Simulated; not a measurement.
Consider KMgF$_{3}$ in the cubic perovskite structure (space group Pm-3m, No. 221).

```yaml
crystal:
  lattice:
    - [4.05412, 0.00000, 0.00000]
    - [0.00000, 4.05412, 0.00000]
    - [0.00000, 0.00000, 4.05412]
  atoms:
    - { symbol: K, position: [0.00000, 0.00000, 0.00000] }
    - { symbol: Mg, position: [0.50000, 0.50000, 0.50000] }
    - { symbol: F, position: [0.50000, 0.00000, 0.50000] }
    - { symbol: F, position: [0.00000, 0.50000, 0.50000] }
    - { symbol: F, position: [0.50000, 0.50000, 0.00000] }
```

Cartesian axes are those of the cell as printed.

Computed with PBE (PAW, without spin-orbit coupling).

Perturbation: a pure shear with ε_xy = ε_yx = 0.0167; the atoms relax in the strained cell.

Question: Predict the stress tensor and what it implies for the stiffness.

Answer: Stress of the strained cell less that of the base (GPa, compression positive):
```
   0.05   -1.47    0.00
  -1.47    0.05    0.00
   0.00    0.00    0.02
```

Then −Δσ/γ with γ = 2ε = 0.0334 gives secant stiffness values (nonlinear terms included at this strain): C66 ≈ 44 GPa.

No phonon test of stability was made.
